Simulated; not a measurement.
Consider BP in the zinc blende structure (space group F-43m, No. 216; a = 4.548 Å). Axes: x, y, z lie along the cube axes.

Computed with PBE (PAW, no SOC).

Strains are applied to the cell and any free atomic positions relax.

One change was made to it. Results:

```tsv
quantity	base	after
shortest interatomic distance	1.969 Å	1.956 Å
band gap	1.25 eV	0.92 eV
energy relative to the base (free energy F)	0 meV/atom	+5.1 meV/atom
```

### Question
Name the change that was made.
(A) uniaxial strain ε_zz = +0.50 %
(B) uniaxial strain ε_zz = −1.50 %
(C) uniaxial strain ε_zz = +2.50 %
(D) uniaxial strain ε_zz = −2.00 %
(E) uniaxial strain ε_zz = −1.00 %

### Answer
D, uniaxial strain ε_zz = −2.00 %. For comparison, the band gap in the other runs: uniaxial strain ε_zz = −1.00 % gives 1.08 eV; uniaxial strain ε_zz = +2.50 % gives 1.10 eV; uniaxial strain ε_zz = −1.50 % gives 1.00 eV; uniaxial strain ε_zz = +0.50 % gives 1.22 eV.

No phonon test of stability was made.
